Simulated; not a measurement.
Start of a relaxation of hcp Ru (1 0 0) on Si0.5Ge0.5, ordered in pairs of (001) planes (0 0 1) (film strained to the substrate, started from cuts of the bulks and a machine-learned relaxation), prepared with a machine-learned potential:

```yaml
crystal:
  lattice:
    - [5.60108, 0.00000, 0.01465]
    - [2.81209, 8.40161, -0.00736]
    - [2.64434, 2.04787, 22.41273]
  atoms:
    - { symbol: Ge, position: [0.25572, 0.97429, 0.00325] }
    - { symbol: Ge, position: [0.53171, 0.42640, 0.00430] }
    - { symbol: Ge, position: [0.84785, 0.85112, 0.99342] }
    - { symbol: Ge, position: [0.54827, 0.09931, 0.07536] }
    - { symbol: Ge, position: [0.94665, 0.35090, 0.06114] }
    - { symbol: Ge, position: [0.30315, 0.70468, 0.08377] }
    - { symbol: Ge, position: [0.83013, 0.86709, 0.25643] }
    - { symbol: Ge, position: [0.17010, 0.20528, 0.25673] }
    - { symbol: Ge, position: [0.49850, 0.54088, 0.25330] }
    - { symbol: Ge, position: [0.47483, 0.02269, 0.32409] }
    - { symbol: Ge, position: [0.80290, 0.35278, 0.32096] }
    - { symbol: Ge, position: [0.14779, 0.69130, 0.32158] }
    - { symbol: Ge, position: [0.76817, 0.75179, 0.51802] }
    - { symbol: Ge, position: [0.14666, 0.11224, 0.49499] }
    - { symbol: Ge, position: [0.38827, 0.50004, 0.50061] }
    - { symbol: Ge, position: [0.60301, 0.22168, 0.57836] }
    - { symbol: Ge, position: [0.03594, 0.33765, 0.57349] }
    - { symbol: Ge, position: [0.31464, 0.79062, 0.57235] }
    - { symbol: Si, position: [0.38249, 0.90383, 0.13614] }
    - { symbol: Si, position: [0.71609, 0.23129, 0.13920] }
    - { symbol: Si, position: [0.03112, 0.54863, 0.12826] }
    - { symbol: Si, position: [0.02606, 0.04700, 0.19629] }
    - { symbol: Si, position: [0.34754, 0.38884, 0.19109] }
    - { symbol: Si, position: [0.69995, 0.71648, 0.18948] }
    - { symbol: Si, position: [0.27185, 0.84680, 0.38757] }
    - { symbol: Si, position: [0.62371, 0.17021, 0.38831] }
    - { symbol: Si, position: [0.95171, 0.50661, 0.38102] }
    - { symbol: Si, position: [0.90860, 0.97676, 0.45179] }
    - { symbol: Si, position: [0.26526, 0.33322, 0.44049] }
    - { symbol: Si, position: [0.60487, 0.66509, 0.43876] }
    - { symbol: Ru, position: [0.81184, 0.25773, 0.66833] }
    - { symbol: Ru, position: [0.29049, 0.29911, 0.66460] }
    - { symbol: Ru, position: [0.05569, 0.78969, 0.67090] }
    - { symbol: Ru, position: [0.58852, 0.77391, 0.65210] }
    - { symbol: Ru, position: [0.60378, 0.51061, 0.58742] }
    - { symbol: Ru, position: [0.06911, 0.59826, 0.58592] }
    - { symbol: Ru, position: [0.87106, 0.95725, 0.56223] }
    - { symbol: Ru, position: [0.31080, 0.05663, 0.59099] }
    - { symbol: Ru, position: [0.49644, 0.25541, 0.77192] }
    - { symbol: Ru, position: [0.00289, 0.24752, 0.77254] }
    - { symbol: Ru, position: [0.74425, 0.75500, 0.76779] }
    - { symbol: Ru, position: [0.25171, 0.74732, 0.77658] }
    - { symbol: Ru, position: [0.40697, 0.52877, 0.70061] }
    - { symbol: Ru, position: [0.89322, 0.52031, 0.69926] }
    - { symbol: Ru, position: [0.64815, 0.02055, 0.69431] }
    - { symbol: Ru, position: [0.18577, 0.01054, 0.70452] }
    - { symbol: Ru, position: [0.20109, 0.23387, 0.87628] }
    - { symbol: Ru, position: [0.71075, 0.23201, 0.87809] }
    - { symbol: Ru, position: [0.49594, 0.72247, 0.87486] }
    - { symbol: Ru, position: [0.94879, 0.72437, 0.87963] }
    - { symbol: Ru, position: [0.10319, 0.49679, 0.80421] }
    - { symbol: Ru, position: [0.62255, 0.48822, 0.80666] }
    - { symbol: Ru, position: [0.37774, 0.99671, 0.80520] }
    - { symbol: Ru, position: [0.85800, 0.99439, 0.80226] }
    - { symbol: Ru, position: [0.83166, 0.15263, 0.99031] }
    - { symbol: Ru, position: [0.29334, 0.24355, 0.99009] }
    - { symbol: Ru, position: [0.07538, 0.57980, 0.01842] }
    - { symbol: Ru, position: [0.53738, 0.70296, 0.98818] }
    - { symbol: Ru, position: [0.85923, 0.45537, 0.92463] }
    - { symbol: Ru, position: [0.33234, 0.48731, 0.90707] }
    - { symbol: Ru, position: [0.09583, 0.95442, 0.90500] }
    - { symbol: Ru, position: [0.57287, 0.98596, 0.91429] }
```

All values below come from PBE (plane waves to 420 eV, PAW). Scalar-relativistic, without spin–orbit coupling; the runs are not spin-polarised. Its k-point mesh 5×3×1, Fermi–Dirac width 0.05 eV.

Held fixed: cell quantities a, b, gamma; free forces relaxed under 0.04 eV/Å.

Problem. What does it relax into, and how much energy is released?

Solution. The energy falls by 1.595 eV, and the end has space group P1.

```yaml
crystal:
  lattice:
    - [5.60102, 0.00001, 0.02905]
    - [2.81198, 8.40162, 0.02084]
    - [2.70132, 2.10420, 22.64550]
  atoms:
    - { symbol: Ge, position: [0.26229, 0.96838, 0.99872] }
    - { symbol: Ge, position: [0.52255, 0.42364, 0.99902] }
    - { symbol: Ge, position: [0.83553, 0.86819, 0.00195] }
    - { symbol: Ge, position: [0.52408, 0.11835, 0.07482] }
    - { symbol: Ge, position: [0.91188, 0.38391, 0.05658] }
    - { symbol: Ge, position: [0.34152, 0.72261, 0.08011] }
    - { symbol: Ge, position: [0.83991, 0.88019, 0.25708] }
    - { symbol: Ge, position: [0.17691, 0.21793, 0.25563] }
    - { symbol: Ge, position: [0.50580, 0.55098, 0.25541] }
    - { symbol: Ge, position: [0.47998, 0.03456, 0.32198] }
    - { symbol: Ge, position: [0.81642, 0.36427, 0.32046] }
    - { symbol: Ge, position: [0.15318, 0.70156, 0.32174] }
    - { symbol: Ge, position: [0.74166, 0.76488, 0.52080] }
    - { symbol: Ge, position: [0.18507, 0.11642, 0.49694] }
    - { symbol: Ge, position: [0.36630, 0.51056, 0.50235] }
    - { symbol: Ge, position: [0.62050, 0.22571, 0.57529] }
    - { symbol: Ge, position: [0.04644, 0.32427, 0.57786] }
    - { symbol: Ge, position: [0.30607, 0.78080, 0.57847] }
    - { symbol: Si, position: [0.38834, 0.91576, 0.13899] }
    - { symbol: Si, position: [0.70765, 0.24952, 0.13752] }
    - { symbol: Si, position: [0.05322, 0.57579, 0.12891] }
    - { symbol: Si, position: [0.02389, 0.06649, 0.19561] }
    - { symbol: Si, position: [0.35197, 0.40581, 0.19299] }
    - { symbol: Si, position: [0.70872, 0.72794, 0.19297] }
    - { symbol: Si, position: [0.27936, 0.85798, 0.38466] }
    - { symbol: Si, position: [0.63608, 0.17988, 0.38439] }
    - { symbol: Si, position: [0.95528, 0.51966, 0.38165] }
    - { symbol: Si, position: [0.93138, 0.99523, 0.44870] }
    - { symbol: Si, position: [0.27568, 0.34041, 0.43855] }
    - { symbol: Si, position: [0.59595, 0.67372, 0.43965] }
    - { symbol: Ru, position: [0.78945, 0.25766, 0.67210] }
    - { symbol: Ru, position: [0.28853, 0.27516, 0.66794] }
    - { symbol: Ru, position: [0.02843, 0.77218, 0.67290] }
    - { symbol: Ru, position: [0.55735, 0.75861, 0.66519] }
    - { symbol: Ru, position: [0.60357, 0.50259, 0.59058] }
    - { symbol: Ru, position: [0.04431, 0.59660, 0.58836] }
    - { symbol: Ru, position: [0.89730, 0.96434, 0.55501] }
    - { symbol: Ru, position: [0.36491, 0.04109, 0.59206] }
    - { symbol: Ru, position: [0.49159, 0.24239, 0.77261] }
    - { symbol: Ru, position: [0.00417, 0.23820, 0.77234] }
    - { symbol: Ru, position: [0.74348, 0.74025, 0.77255] }
    - { symbol: Ru, position: [0.25525, 0.73957, 0.77138] }
    - { symbol: Ru, position: [0.40313, 0.50809, 0.70357] }
    - { symbol: Ru, position: [0.89840, 0.50732, 0.70322] }
    - { symbol: Ru, position: [0.63384, 0.00673, 0.70014] }
    - { symbol: Ru, position: [0.16397, 0.00634, 0.70327] }
    - { symbol: Ru, position: [0.21153, 0.21494, 0.87403] }
    - { symbol: Ru, position: [0.71431, 0.21461, 0.87363] }
    - { symbol: Ru, position: [0.47287, 0.71345, 0.87417] }
    - { symbol: Ru, position: [0.94257, 0.71175, 0.87685] }
    - { symbol: Ru, position: [0.10262, 0.48369, 0.80487] }
    - { symbol: Ru, position: [0.61678, 0.48035, 0.80612] }
    - { symbol: Ru, position: [0.36859, 0.98182, 0.80480] }
    - { symbol: Ru, position: [0.85672, 0.98200, 0.80398] }
    - { symbol: Ru, position: [0.82777, 0.15182, 0.98630] }
    - { symbol: Ru, position: [0.26343, 0.24704, 0.98921] }
    - { symbol: Ru, position: [0.09961, 0.59821, 0.02275] }
    - { symbol: Ru, position: [0.59517, 0.69096, 0.98533] }
    - { symbol: Ru, position: [0.84005, 0.44560, 0.91261] }
    - { symbol: Ru, position: [0.31577, 0.46384, 0.90459] }
    - { symbol: Ru, position: [0.07645, 0.94907, 0.90445] }
    - { symbol: Ru, position: [0.57475, 0.96329, 0.90908] }
```
